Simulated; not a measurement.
System: interstitial H in Al2ZnSe4 (I-4) (charge state +1). The step: several atoms move together, H the farthest; the atom moves 2.76 Å along (0.32, -0.18, 0.17) of the unit cell; the moving atom starts with neighbours Se at 1.49 Å and ends with Se at 1.50 Å. DFT values are from the program (plane-wave PAW, 420 eV unless said) in a cell of 56 host sites, spin-restricted, static, with no finite-size correction. The charge state is imposed; whether it is stable for some Fermi level was not computed. Sites that were not tried may lie lower. For the PBE band: the saddle point's order was not checked.

```csv
Level,Forward barrier (eV),Cost of the band or of the saddle's single point
"PBE, the Γ point alone, band relaxed",0.63,around 21 core-minutes (rough)
"PBE, a 2×2×2 k-point mesh shifted by half a step, same geometries",0.67,very roughly 5 core-minutes
"r2SCAN at 500 eV, the Γ point alone, same geometries",(withheld),around 2.2 core-minutes (rough)
```

Task: Fill in the missing entries.

Result: 
- r2SCAN at 500 eV, the Γ point alone, same geometries, Forward barrier (eV): 0.66

The program is a quantum-chemistry and plane-wave code.
